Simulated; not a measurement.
Structure of molten carbon (C100) (periodic cell): The frame is taken from the liquid, at a set temperature of 4500 K (mean kinetic temperature of the stretch 5030 K), run with the CHGNet potential and a short-range wall. The volume is set by the preparation, not predicted. It is a model cell: composition and starting density were chosen by hand, and all elements were melted together. Levels lie close to the Fermi energy in this frame, and no moments were tried. The stretch lasted under a few ps.

```
C
1.0
    9.65285     0.00000     0.00000
    0.00000     9.65285     0.00000
    0.00000     0.00000     9.65285
C
100
Direct
  0.82224   0.64824   0.71138
  0.62785   0.59769   0.05741
  0.62915   0.82221   0.79324
  0.34712   0.33008   0.48113
  0.23405   0.06844   0.04385
  0.72818   0.06746   0.51591
  0.38794   0.63418   0.44558
  0.97616   0.75703   0.63651
  0.87829   0.94527   0.92234
  0.55538   0.78620   0.94040
  0.90578   0.81033   0.49668
  0.96645   0.31373   0.29885
  0.57505   0.90052   0.67814
  0.34622   0.91079   0.21350
  0.30767   0.78258   0.10689
  0.67451   0.52069   0.88100
  0.85655   0.04694   0.49608
  0.95623   0.82845   0.37110
  0.60405   0.01829   0.09048
  0.06075   0.26248   0.02030
  0.37859   0.10132   0.81297
  0.20021   0.63828   0.11553
  0.97732   0.00403   0.46258
  0.53648   0.55173   0.44434
  0.54572   0.91217   0.36242
  0.63809   0.16251   0.46461
  0.22627   0.28373   0.18358
  0.50639   0.22271   0.96161
  0.59604   0.25705   0.34790
  0.43392   0.25186   0.56554
  0.43578   0.69705   0.10207
  0.31079   0.18999   0.24788
  0.11947   0.11895   0.96037
  0.17164   0.91271   0.75168
  0.29836   0.03357   0.15362
  0.47840   0.40387   0.67700
  0.75736   0.96976   0.60109
  0.25408   0.02241   0.78129
  0.36823   0.46352   0.79230
  0.28759   0.58949   0.38723
  0.35621   0.11233   0.60735
  0.08056   0.29418   0.16934
  0.71225   0.56931   0.43910
  0.52909   0.42339   0.52986
  0.85371   0.21058   0.83015
  0.58913   0.42058   0.79424
  0.50573   0.93507   0.21401
  0.50067   0.61275   0.01319
  0.01670   0.52879   0.40450
  0.42865   0.90544   0.65685
  0.91797   0.44921   0.36043
  0.82690   0.70557   0.94713
  0.51619   0.08603   0.00074
  0.95457   0.62771   0.68588
  0.07950   0.71601   0.18707
  0.12046   0.17973   0.49359
  0.00955   0.36569   0.92007
  0.75297   0.11639   0.78004
  0.10131   0.79148   0.31192
  0.08243   0.08351   0.41571
  0.48897   0.34120   0.02642
  0.83644   0.21010   0.27792
  0.42222   0.85463   0.93196
  0.05588   0.84137   0.72021
  0.86444   0.32395   0.91337
  0.19507   0.01454   0.37788
  0.09626   0.41833   0.81065
  0.74732   0.28235   0.06401
  0.99778   0.35376   0.64848
  0.13883   0.59325   0.45086
  0.10372   0.83294   0.84248
  0.60117   0.66300   0.49474
  0.89505   0.91456   0.14552
  0.34438   0.86378   0.53579
  0.24706   0.46868   0.79042
  0.77159   0.44065   0.36224
  0.32387   0.45018   0.16607
  0.31012   0.61083   0.21830
  0.31911   0.99789   0.52762
  0.47908   0.47966   0.90890
  0.78066   0.03976   0.93682
  0.74453   0.73982   0.81004
  0.94865   0.80716   0.95533
  0.07736   0.23624   0.62221
  0.36061   0.03927   0.95693
  0.63763   0.30304   0.52970
  0.76077   0.02698   0.07909
  0.24747   0.24234   0.41555
  0.97679   0.78263   0.12228
  0.99863   0.06642   0.89573
  0.46535   0.33271   0.28900
  0.18774   0.91730   0.26930
  0.57910   0.78336   0.41692
  0.79716   0.78077   0.19200
  0.76551   0.68388   0.07427
  0.74210   0.30795   0.33012
  0.78857   0.41799   0.99242
  0.83767   0.18165   0.12212
  0.48510   0.40775   0.16485
  0.02312   0.47258   0.67692
```

Method: PBE-D3(BJ), scalar-relativistic without spin-orbit coupling (plane waves to 420 eV, PAW). Sampling: one k-point at (1/4, 1/4, 1/4); Fermi-Dirac width 0.1 eV; no spin polarisation. One k-point is coarse where levels lie close to the Fermi energy, as here: forces can move by some tenths of an eV/Å on a denser mesh.

**Question.** What static pressure (without the ions' kinetic part) does the frame have on this sampling and cutoff?

**Answer.** 1.39 GPa

**Question.** What forces act on the atoms?

**Answer.** 
```tsv
atom	Fx	Fy	Fz
C1	-1.62	2.74	2.81
C2	8.67	-0.34	0.02
C3	-1.54	-0.75	1.89
C4	1.25	-1.10	-2.39
C5	-0.30	-0.46	-8.95
C6	-4.13	3.36	-3.23
C7	9.26	0.56	3.14
C8	-0.60	3.92	-5.22
C9	8.96	0.02	-2.12
C10	-5.27	4.15	-4.21
C11	2.09	-1.79	3.54
C12	0.65	-2.01	-4.13
C13	-0.40	-1.87	2.23
C14	-0.44	-2.87	-3.95
C15	4.37	-0.79	-2.71
C16	0.89	-4.78	0.08
C17	1.43	-0.14	0.86
C18	3.06	0.90	0.11
C19	-1.99	-2.39	4.31
C20	1.16	0.30	1.51
C21	-5.19	-2.34	-0.67
C22	-1.70	5.11	2.13
C23	-1.18	-2.86	-2.55
C24	-5.37	-2.66	1.11
C25	1.64	-5.02	-1.70
C26	-4.02	4.96	-0.48
C27	-1.43	5.53	-0.06
C28	1.20	-0.87	0.59
C29	0.54	0.37	-0.03
C30	-3.61	-1.51	4.73
C31	-5.52	1.55	5.27
C32	0.92	-1.11	2.79
C33	-3.13	1.53	1.90
C34	3.59	4.44	0.29
C35	-1.37	2.85	6.24
C36	1.45	-0.16	1.86
C37	-1.19	-2.81	5.47
C38	0.74	2.95	-1.56
C39	10.94	-0.48	-1.50
C40	-10.72	-1.21	-4.77
C41	2.12	1.71	-0.40
C42	-0.82	-0.12	0.97
C43	-0.63	-2.46	-2.46
C44	0.91	-0.16	1.26
C45	-1.22	-3.38	-0.86
C46	0.77	3.12	2.18
C47	2.55	-0.44	3.09
C48	-2.28	-0.29	-4.77
C49	7.04	4.76	1.98
C50	3.11	-2.55	-1.75
C51	0.92	-3.60	-1.57
C52	0.47	2.24	-2.63
C53	-1.65	1.13	0.91
C54	-0.85	-7.54	-0.29
C55	2.19	-2.25	-1.21
C56	4.45	11.72	4.49
C57	3.37	-0.97	-0.25
C58	0.29	0.14	3.66
C59	-1.48	1.89	-0.04
C60	-2.91	-6.31	-1.50
C61	-0.03	3.84	-1.50
C62	4.84	4.14	-1.37
C63	0.54	-0.78	1.26
C64	-2.28	-1.58	-6.23
C65	2.34	0.93	-3.41
C66	3.71	-1.56	-1.52
C67	2.49	3.34	0.60
C68	2.97	4.10	-1.63
C69	1.00	-12.03	-4.41
C70	-2.73	-2.76	-3.70
C71	-2.59	-4.03	8.32
C72	6.48	4.31	-0.83
C73	-3.73	-2.07	2.86
C74	2.59	-2.14	3.98
C75	-15.41	-2.28	2.07
C76	1.10	6.93	3.49
C77	2.05	-0.28	1.66
C78	-0.25	-5.97	-0.17
C79	-1.52	2.89	-3.80
C80	-1.92	-2.18	1.12
C81	-1.65	-0.26	-5.17
C82	3.33	-3.45	-1.55
C83	-0.02	-1.22	2.09
C84	-3.16	1.45	-1.32
C85	3.97	-1.34	-0.36
C86	-3.04	-0.06	-0.91
C87	-0.75	2.38	2.58
C88	-0.34	0.59	0.34
C89	-2.92	3.55	-5.34
C90	-0.90	-0.11	0.03
C91	2.87	-3.69	0.66
C92	3.02	-0.80	5.00
C93	-0.38	5.03	-0.62
C94	2.55	-0.25	-2.50
C95	-3.90	-0.07	1.73
C96	-5.89	-2.46	-2.00
C97	-3.96	-2.22	0.95
C98	-4.32	-1.28	2.82
C99	-3.50	-2.23	-0.84
C100	0.93	12.03	4.20
```
(forces in eV/Å)
